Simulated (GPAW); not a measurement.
A self-consistent single point of SrCl₂ (Fm-3m, 3 atoms in the cell) with GPAW.

Computed with PBEsol, GPAW PAW datasets PBEsol (made by gpaw-setup) (plane waves; GPAW 25.7.0).

```xyz
3
Lattice="0.0000 3.4997 3.4997 3.4997 0.0000 3.4997 3.4997 3.4997 0.0000" Properties=species:S:1:pos:R:3 pbc="T T T"
Sr     0.0000     0.0000     0.0000
Cl     5.2496     5.2496     5.2496
Cl     1.7499     1.7499     1.7499
```

Reference input (self-consistent single point, DFT LDA (Perdew-Wang 92), plane waves, GPAW PAW datasets LDA (gpaw-data 1.0.1)): mode = pw; ecut = 550 eV; xc = LDA; kpts = 8 8 8; mesh shift (steps) = 0 0 0; occupations.name = fermi-dirac; occupations.width = 0.01 eV; nbands = -6; convergence.bands = -4; symmetry.symmorphic = false; symmetry.tolerance = 0.0005; maxiter = 120. This run's input differs from it in these lines:

```diff
@@ -14,3 +14,3 @@
 calc = GPAW(mode={'name': 'pw', 'ecut': 550},
-            xc='LDA',
+            xc='PBEsol',
             kpts={'size': (8, 8, 8), 'gamma': True},
```

Its files differ too (potentials: GPAW PAW datasets PBEsol (made by gpaw-setup)).

The program printed (abridged):

```
     iter     time        total  log10-change:
                         energy   eigst   dens
iter:   1 --:--:--   -13.427701   +1.10
iter:   2 --:--:--   -13.414198   +0.33  -1.28
iter:   3 --:--:--   -13.309376   -0.27  -1.32
iter:   4 --:--:--   -13.310899   -0.75  -1.53
iter:   5 --:--:--   -13.327373   -1.21  -1.69
iter:   6 --:--:--   -13.323929   -1.30  -2.34
iter:   7 --:--:--   -13.323939c  -1.80  -2.84
iter:   8 --:--:--   -13.324026c  -2.14  -2.70
iter:   9 --:--:--   -13.324040c  -1.90  -3.29
iter:  10 --:--:--   -13.324041c  -1.82  -3.60
iter:  11 --:--:--   -13.324039c  -1.86  -3.76
iter:  12 --:--:--   -13.324032c  -1.65  -3.78
iter:  13 --:--:--   -13.324032c  -2.16  -4.19c
iter:  14 --:--:--   -13.324032c  -2.61  -4.40c
iter:  15 --:--:--   -13.324032c  -3.15  -4.63c
iter:  16 --:--:--   -13.324032c  -3.69  -4.62c
iter:  17 --:--:--   -13.324032c  -4.08  -4.65c
   [... 2 lines left out ...]
iter:  20 --:--:--   -13.324032c  -5.66  -4.88c
iter:  21 --:--:--   -13.324032c  -6.28  -5.02c
iter:  22 --:--:--   -13.324032c  -6.55  -5.07c
iter:  23 --:--:--   -13.324032c  -7.24  -5.35c
iter:  24 --:--:--   -13.324032c  -7.71c -5.76c
Converged after 24 iterations.

Dipole moment: (-0.000007, -0.000007, -0.000007) |e|*Ang

Energy contributions relative to reference atoms: (reference = -111516.794024)

Kinetic:         +9.549012
Potential:       -9.245543
External:        +0.000000
XC:             -13.443688
Entropy (-ST):   -0.000000
Local:           -0.183813
SIC:             +0.000000
--------------------------
Free energy:    -13.324032
Extrapolated:   -13.324032

Showing only first 2 kpts
 Kpt  Band  Eigenvalues  Occupancy
  0    10      1.19221    2.00000
  0    11      1.19221    2.00000
  0    12      6.63766    0.00000
  0    13      7.52785    0.00000

  1    10      1.20161    2.00000
  1    11      1.20161    2.00000
  1    12      7.06079    0.00000
  1    13      7.67310    0.00000

Fermi level: 3.51810

Gap: 5.109 eV
Transition (v -> c):
   [... lines left out ...]
Direct gap: 5.380 eV
Transition at: (s=0, k=24, n=11, [0.50, 0.50, 0.00])
Energy (eV): -13.324032

Forces in eV/Ang:
  0 Sr    0.00000   -0.00000   -0.00000
  1 Cl    0.00000   -0.00000   -0.00000
  2 Cl   -0.00000    0.00000    0.00000

Stress tensor:
     0.008578     0.000000     0.000000
     0.000000     0.008578    -0.000000
     0.000000    -0.000000     0.008578
Stress (GPa, Voigt): [ 1.3744  1.3744  1.3744 -0.      0.      0.    ]
```

The run converged in 24 iterations. GPAW prints stress with tension positive. Against the reference run the pressure goes from -3.15 to -1.37 GPa and the gap on the mesh goes from 4.845 to 5.109 eV.

The starting cell comes from a database of computed structures (which also holds hypothetical and non-ambient phases and stackings), without a prior relaxation at this level.
